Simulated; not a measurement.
## Pressure series in LiTaO3

The reference is LiTaO3 (space group R3c, No. 161).

```
CELL_PARAMETERS angstrom
      2.59590     1.49875     4.64067
     -2.59590     1.49875     4.64067
      0.00000    -2.99749     4.64067
ATOMIC_POSITIONS crystal
  Li 0.70567 0.70567 0.70567
  Li 0.20567 0.20567 0.20567
  Ta 0.98777 0.98777 0.98777
  Ta 0.48777 0.48777 0.48777
  O  0.62568 0.86923 0.26136
  O  0.86923 0.26136 0.62568
  O  0.26136 0.62568 0.86923
  O  0.76136 0.36923 0.12568
  O  0.36923 0.12568 0.76136
  O  0.12568 0.76136 0.36923
```

Cell and atoms are relaxed at each pressure.

Levels (PAW): PBE (420 eV, no spin-orbit coupling); r2SCAN (500 eV, without spin-orbit coupling).

The base cell above is that of PBE; each level relaxes its own structures.

```json
[
 {"case": "pressure −2 GPa", "volume per atom, PBE": "11.03 Å³", "volume per atom, r2SCAN": "[?]"},
 {"case": "pressure −1 GPa", "volume per atom, PBE": "10.92 Å³", "volume per atom, r2SCAN": "[?]"},
 {"case": "pressure 0.9 GPa", "volume per atom, PBE": "10.75 Å³", "volume per atom, r2SCAN": "10.44 Å³"},
 {"case": "pressure 2.1 GPa", "volume per atom, PBE": "10.65 Å³", "volume per atom, r2SCAN": "10.35 Å³"},
 {"case": "pressure 4.5 GPa", "volume per atom, PBE": "10.47 Å³", "volume per atom, r2SCAN": "10.19 Å³"},
 {"case": "pressure 9 GPa", "volume per atom, PBE": "10.16 Å³", "volume per atom, r2SCAN": "9.91 Å³"},
 {"case": "pressure 15 GPa", "volume per atom, PBE": "9.81 Å³", "volume per atom, r2SCAN": "[?]"},
 {"case": "pressure 22.5 GPa", "volume per atom, PBE": "9.43 Å³", "volume per atom, r2SCAN": "9.24 Å³"},
 {"case": "pressure 30 GPa", "volume per atom, PBE": "9.10 Å³", "volume per atom, r2SCAN": "[?]"}
]
```

### Question
What belongs in the blanks?

### Answer

- pressure −2 GPa, volume per atom, r2SCAN: 10.68 Å³
- pressure −1 GPa, volume per atom, r2SCAN: 10.59 Å³
- pressure 15 GPa, volume per atom, r2SCAN: 9.58 Å³
- pressure 30 GPa, volume per atom, r2SCAN: 8.94 Å³

PBE lies above r2SCAN in every row, by 0.17 Å³ to 0.35 Å³. They put the cases in the same order.

Load acts through the strain it causes; cell and atoms are relaxed under it. No phonon test of stability was made. Competing high-pressure phases were not computed.
